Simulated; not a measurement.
# How a calculation on InP (P1, 2 atoms in the cell) responds to its settings

```
CELL_PARAMETERS angstrom
      0.00000     2.95198     2.95198
      2.95198     0.00000     2.95198
      2.95198     2.95198     0.00000
ATOMIC_POSITIONS crystal
  In 0.00699 0.99724 0.99981
  P  0.24301 0.25276 0.25019
```

Base run A: PBE, PAW files, self-consistent single point.

Its settings: basis.ecutwfc = 420 eV; kpoints.mp_grid.grid = 10 10 10; hamiltonian.xc = pbe; hamiltonian.pseudopotentials = {kind: paw} (an earlier, softer set of the program's PAW files); scf.occupations.method = gaussian; scf.occupations.width = 0.02 eV.

The starting cell comes from a database of computed structures (which also holds hypothetical and non-ambient phases and stackings), without a prior relaxation at this level. Its atoms were displaced at random from the sites of space group no. 216. The program's pressure includes its estimate of the finite-basis (Pulay) stress.

Runs:
- B: basis.ecutwfc: 420 eV → default (710 eV); hamiltonian.pseudopotentials: {kind: paw} (an earlier, softer set of the program's PAW files) → {kind: paw, source: dft}
- C: basis.ecutwfc: 420 eV → default (620 eV); hamiltonian.pseudopotentials: {kind: paw} (an earlier, softer set of the program's PAW files) → {kind: paw, level: accurate}
- D: basis.ecutwfc: 420 eV → default (952.399 eV); hamiltonian.pseudopotentials: {kind: paw} (an earlier, softer set of the program's PAW files) → {kind: nc, source: dft}

```csv
run,pressure (GPa),largest force (eV/Å),gap on the mesh (eV),valence electrons
A,1.85,0.369,0.498,18
B,1.85,0.369,0.499,26
C,1.85,0.369,0.498,26
D,1.91,0.370,0.490,18
```

Run C against A: The pressure stays at 1.85 GPa, the largest force stays at 0.369 eV/Å and the gap on the mesh stays at 0.498 eV.

Run D against A: The pressure moves little (1.85 to 1.91 GPa), the largest force moves little (0.369 to 0.370 eV/Å) and the gap on the mesh moves little (0.498 to 0.490 eV).

Left out of this page: 1 run of the series on a method kept out of this collection.

Keys are those of the program.
